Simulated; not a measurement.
We consider L1₀ (CuAu-type) FePt, described by PBEsol (PAW).

Settings: plane-wave cutoff 520 eV, 24×24×18 k mesh (along the axes of the cell as run), Fermi–Dirac smearing 0.054 eV (set by the program), spin-polarised with parallel moments, scalar-relativistic PAW data made under PBE.

Computed at the level's own relaxed cell.

Hill averages of the elastic tensor: K = 231.7 GPa, G = 109.6 GPa. Volume 13.420 Å³/atom, mean atomic mass 125.465 u.

Work out the density, the sound velocities of a polycrystal and the elastic Debye temperature at this level.

ρ = 1.66054 × 125.465/13.420 = 15.525 g/cm³. v_l = √[(K + 4G/3)/ρ] = 4.933 km/s and v_t = √(G/ρ) = 2.657 km/s. The mean follows from 3/v_m³ = 1/v_l³ + 2/v_t³: v_m = 2.966 km/s. Θ_D = (ħ/k_B) v_m (6π²/V)^(1/3) = 76.38 K Å s/km × 2.966 × 1.6402 Å⁻¹ = 372 K, counting all atoms of the cell.
